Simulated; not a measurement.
The parent structure is MoTe₂ in the 2H-MoS2 type structure (space group P6_3/mmc, No. 194; a = 3.497 Å, c = 13.696 Å; layered, stacked along the Cartesian z axis).

(Cell as relaxed with PBE-D3(BJ).)

Levels (PAW): PBE-D3(BJ) (420 eV, no spin-orbit coupling); r2SCAN+rVV10 (500 eV, no spin-orbit coupling).

Each level relaxes its own structure.

```csv
base,PBE-D3(BJ),r2SCAN+rVV10
volume per atom,24.17 Å³,25.68 Å³
lattice parameter a,3.497 Å,3.542 Å
band gap,0.60 eV,0.87 eV
```

Perturbation: the layers are restacked (one layer a cell, next layer not shifted, start P-6m2; a/√3 is a third of the long diagonal of a hexagonal layer's cell, and shifts in brackets are in units of the in-plane vectors) and relaxed.

```json
[
 {"quantity": "shift of the gap caused by the change", "PBE-D3(BJ)": "+0.28 eV", "r2SCAN+rVV10": "(withheld)"},
 {"quantity": "band gap", "PBE-D3(BJ)": "0.88 eV", "r2SCAN+rVV10": "(withheld)"},
 {"quantity": "gap character (in this cell's own zone, which can be folded)", "PBE-D3(BJ)": "indirect, H → K–Γ (44 % along)", "r2SCAN+rVV10": "(withheld)"}
]
```

Question: Given the PBE-D3(BJ) results, estimate those of r2SCAN+rVV10.

Answer: 
- shift of the gap caused by the change, r2SCAN+rVV10: +0.23 eV
- band gap, r2SCAN+rVV10: 1.10 eV
- gap character (in this cell's own zone, which can be folded), r2SCAN+rVV10: indirect, H → K–Γ (40 % along)

PBE-D3(BJ)'s shift of the gap caused by the change lies 0.05 eV above r2SCAN+rVV10's; PBE-D3(BJ)'s band gap lies 0.22 eV below r2SCAN+rVV10's; the two agree on the gap character. Neither level is exact; r2SCAN+rVV10 is the comparison here, not a measurement.

Spin-orbit coupling, missing from the scalar runs, can matter with Te. No phonon test of stability was made. The program warned that a D3 coordination switch lies within reach, so dispersion energies are less smooth here. k-point labels follow each cell's own Brillouin zone.
